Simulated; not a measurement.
## β-phase GaSe (model structure)

The numbers are results of r²SCAN-D4 (plane waves, PAW), not measurements.

Cell: relaxed at this level.

```json
{
 "interlayer_binding_energy": "14.5 meV/Å²",
 "layer_repeat_distance": "8.087 Å",
 "gap_between_the_layers": "3.346 Å"
}
```

It cost very roughly 5 core-minutes of CPU time.

A model structure was made by putting elements into a prototype or built by hand; here it ended with the formula and space group of a phase in our tables.

The program is a first-principles code.
